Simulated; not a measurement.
A self-consistent single point of Mg2Ge (Fm-3m, 3 atoms in the cell) with the unnamed code

Computed with LDA (PW92), PAW files made with PBE (plane waves; the unnamed code).

This input was run:

Unnamed-code input:
```yaml
crystal:
  lattice:
    - [0.00000000, 3.18429500, 3.18429500]
    - [3.18429500, 0.00000000, 3.18429500]
    - [3.18429500, 3.18429500, 0.00000000]
  atoms:
    - { symbol: Mg, position: [0.75000000, 0.75000000, 0.75000000] }
    - { symbol: Mg, position: [0.25000000, 0.25000000, 0.25000000] }
    - { symbol: Ge, position: [0.00000000, 0.00000000, 0.00000000] }
basis:
  ecutwfc: 420.0
kpoints:
  mp_grid: { grid: [9, 9, 9] }
hamiltonian:
  xc: lda
  pseudopotentials: { paw: { folder: ./paw }, kind: paw }
scf:
  occupations: { method: gaussian, width: 0.05 }
output:
  forces: true
  eigenvalues: true
  stress: true
```

Log, with long lists cut:

```
WARN dft: RAYON_NUM_THREADS=1 ignored (pool sized by the plan → 1); use --threads N
Pseudopotentials: kind: paw
Pseudopotential: Mg, paw, valence charge 10
Pseudopotential: Ge, paw, valence charge 14
Crystal: 3 atoms, lattice volume = 64.576 Å³
Basis set: ecut = 420 eV, 1243 PW (Γ)
Bands: 21, of which v1, the nominal top of the filled ones, is band 17 counted from 1 (16 counted from 0)
Symmetry: 48 space group operations
Space group: Fm-3m (ITA 225), of the structure as read, at distance tolerance 4.0e-5 Å
k-points: 35 of 729
PAW frozen core: Mg, regenerated for the run's functional, and the local potential with it
PAW frozen core: Ge, regenerated for the run's functional, and the local potential with it
Initial density: superposition of atomic densities (chi_scale 0.1, normalization cell, long waves kept (reshape's long-wave potential 0.00 eV rms))
Initial wavefunctions: pseudopotential atomic-orbital guess
Eigensolver: davidson
Functional: x = slater, c = lda
SCF iter   1: F=—  HF=-8019.992407 eV  |F-HF|=—  |Δ(HF+E_count)|=         —  Δρ=3.17e-2  dr2=5.80e-1  ethr=3.10e-3  ⟨swp⟩=6.0  Hψ=3274  notcnv=0
all-band conjugate gradients solve this SCF's bands
preconditioner: auto → none
SCF iter   2: F=—  HF=-8019.852151 eV  |F-HF|=—  |Δ(HF+E_count)|=   1.40e-1  Δρ=1.24e-2  dr2=7.66e-2  ethr=1.70e-3  ⟨swp⟩=2.0  Hψ=1469  notcnv=0
SCF iter   3: F=—  HF=-8019.852740 eV  |F-HF|=—  |Δ(HF+E_count)|=   5.89e-4  Δρ=2.72e-3  dr2=2.90e-3  ethr=2.25e-4  ⟨swp⟩=2.0  Hψ=1190  notcnv=0
SCF iter   4: F=—  HF=-8019.853660 eV  |F-HF|=—  |Δ(HF+E_count)|=   9.21e-4  Δρ=1.16e-3  dr2=5.05e-4  ethr=8.52e-6  ⟨swp⟩=2.0  Hψ=1187  notcnv=0
SCF iter   5: F=—  HF=-8019.853766 eV  |F-HF|=—  |Δ(HF+E_count)|=   1.05e-4  Δρ=2.71e-4  dr2=6.14e-5  ethr=1.49e-6  ⟨swp⟩=2.0  Hψ=1050  notcnv=0
SCF iter   6: F=—  HF=-8019.853737 eV  |F-HF|=—  |Δ(HF+E_count)|=   2.82e-5  Δρ=4.95e-5  dr2=1.91e-6  ethr=1.81e-7  ⟨swp⟩=2.0  Hψ=1050  notcnv=0
SCF iter   7: F=-8019.853736 eV  HF=-8019.853736 eV  |F-HF|=2.80e-8  |Δ(HF+E_count)|=   1.15e-6  Δρ=4.63e-6  dr2=1.64e-8  ethr=2.94e-10  ⟨swp⟩=3.1  Hψ=3047  notcnv=0
SCF 1 converged in 7 iterations: F = -8019.853736 eV  dr2 = 1.64e-8
SCF converged after 7 iterations
Free energy (F): -8019.853736 eV
Harris-Foulkes:  -8019.853736 eV  (|F-HF|=2.80e-8)
Internal energy: -8019.853733 eV  (E = F + TS)
E sigma→0 (E₀):  -8019.853735 eV
Entropy (-TS):   -0.000003 eV (-0.001 meV/atom)
Fermi energy:    6.801801 eV
--- Per-component energies (eV) ---
  E_band       = -857.950470
  E_kinetic    = 234.713944
  E_local      = -5700.766847  (includes V_loc(G=0)·N_el)
  E_nonlocal   = 612.159886
  E_hartree    = 2257.578302
  E_xc         = -124.561152
  E_vxc        = -134.674429  (∫ρ·V_xc dr)
  E_paw        = -2494.515396  (= ΣΔE_a)
  E_vpaw       = -384.543962  (= ΣTr[D̂ρ^β])
  E_aug_tail   = -0.000285  (compensation charges beyond the density's cutoff)
  E_ewald      = -2806.671470
  E_core_change = 2.209285  (= ΣΔE_core)
  E_smearing   = -0.000003  (= −TS)
  E_closure    = -0.000000  (closes the sum)
  Σ components = -8019.853736   (vs F -8019.853736, Δ=0.00e0)
--- Forces (eV/Å), atoms counted from 1 ---
  atom   1  Mg     0.00000000     0.00000000     0.00000000
   [... zero for the other atoms too ...]
  max |Σ_I F_I| component: 5.55e-17 eV/Å
--- Stress (GPa, compression-positive) ---
       -2.025499      -0.000000       0.000000
       -0.000000      -2.025499      -0.000000
       -0.000000       0.000000      -2.025499
  P = ⅓ Tr σ = -2.0255 GPa (-20.255 kbar)
  The stress holds the Pulay correction. Without it, at fixed plane waves, as pw.x and ABINIT print it: P = -2.0358 GPa
--- Band table (eV; the first three rows and the last of 35) ---
  k-point 0: bands = ["-68.7064", "-68.7033", "-36.1388", "-36.1388", "-36.1388", "-36.1244", "-36.1244", "-36.1244", "-17.1143", "-17.1143", "-17.1143", "-17.0966", "-17.0966", "-3.1131", "6.6963", "6.6963", "6.6963", "7.6332", "9.5095", "9.5095", "9.5095"]
  k-point 1: bands = ["-68.7063", "-68.7033", "-36.1384", "-36.1384", "-36.1384", "-36.1249", "-36.1248", "-36.1248", "-17.1143", "-17.1141", "-17.1141", "-17.0965", "-17.0965", "-3.0103", "5.5171", "6.5680", "6.5680", "8.2505", "9.7381", "9.7381", "9.8320"]
  k-point 2: bands = ["-68.7060", "-68.7036", "-36.1372", "-36.1371", "-36.1371", "-36.1263", "-36.1261", "-36.1261", "-17.1143", "-17.1138", "-17.1138", "-17.0965", "-17.0965", "-2.7180", "4.0187", "6.3127", "6.3127", "8.1084", "9.9807", "9.9807", "11.0950"]
  k-point 34: bands = ["-68.7049", "-68.7047", "-36.1414", "-36.1411", "-36.1332", "-36.1303", "-36.1226", "-36.1224", "-17.1143", "-17.1136", "-17.1122", "-17.0968", "-17.0959", "-1.4425", "2.7778", "3.2358", "4.1918", "9.2700", "9.9579", [...]
```

The run converged in 7 iterations.

The starting cell comes from a database of computed structures (which also holds hypothetical and non-ambient phases and stackings), without a prior relaxation at this level. The unnamed code's pressure includes its estimate of the finite-basis (Pulay) stress. A band gap read off the levels on this mesh would be too large: another mesh or the band path of this cell gives a smaller one.
